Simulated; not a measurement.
Base system: AgCl in the rock salt structure (space group Fm-3m, No. 225; a = 5.545 Å).

Calculations: r2SCAN (PAW, no spin-orbit coupling).

For the base:

The band gap comes out as 1.48 eV and the lattice parameter a is 5.545 Å.

It is then changed as follows: Br takes the place of Cl on all its sites; the structure is relaxed again.

### Question
What does the calculation give for the band gap and lattice parameter a after the change?

### Answer
The band gap decreases by 0.182 eV, from 1.48 eV to 1.29 eV; the lattice parameter a goes up by 0.240 Å, from 5.545 Å to 5.785 Å.

No phonon test of stability was made.
